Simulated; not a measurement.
HgSe under a change: uniaxial strain ε_zz = −0.50 %

Take HgSe in the zinc blende structure (space group F-43m, No. 216; a = 6.133 Å) as the base. Axes: x, y, z lie along the cube axes.

The change: the cell is compressed by 0.50 % along z with no lateral relaxation; the atoms relax in the strained cell.

Computed with PBEsol (PAW, no SOC). k-mesh 9×9×9 (Γ-centred); smearing 0.05 eV (Fermi–Dirac).

```json
[
 {"quantity": "volume per atom", "base": "28.83 Å³", "changed": "28.69 Å³", "shift": "-0.14 Å³"},
 {"quantity": "space group", "base": "F-43m (No. 216)", "changed": "I-4m2 (No. 119)", "shift": "–"},
 {"quantity": "shortest interatomic distance", "base": "2.656 Å", "changed": "2.651 Å", "shift": "-0.0044 Å"},
 {"quantity": "energy relative to the base (free energy F)", "base": "0 meV/atom", "changed": "+0.1 meV/atom", "shift": "+0.1 meV/atom"},
 {"quantity": "band gap", "base": "zero", "changed": "zero", "shift": "–"},
 {"quantity": "valley order (the lowest conduction-band minima on the path, energy above the VBM, named in the base's zone)", "base": "–", "changed": "Γ 0.02 eV; L along [1-11] 1.04 eV", "shift": "–"},
 {"quantity": "stress (xx, yy, zz, yz, xz, xy; compression positive) (rough)", "base": "–", "changed": "(0.2, 0.2, 0.3, 0.0, 0.0, 0.0) GPa", "shift": "–"}
]
```

Cost of the whole job for the changed cell (relaxation, final SCF and bands): around 23 core-seconds (rough).

Without a gap, meshes like the base's 9×9×9 leave anisotropic stresses uncertain by several tenths of a GPa, and small strain energies with them. With Hg present, leaving out spin-orbit coupling can change the band edges. Whether these cells are dynamically stable was not tested. All final runs are without spin polarisation. Gaps under 0.05 eV, about the width of the smearing, are given as zero. The zero gap of zinc blende HgSe is a property of the material: it is a semimetal with inverted bands, whose valence and conduction bands touch at Γ by cubic symmetry. The strain lowers that symmetry and splits the touching levels slightly.
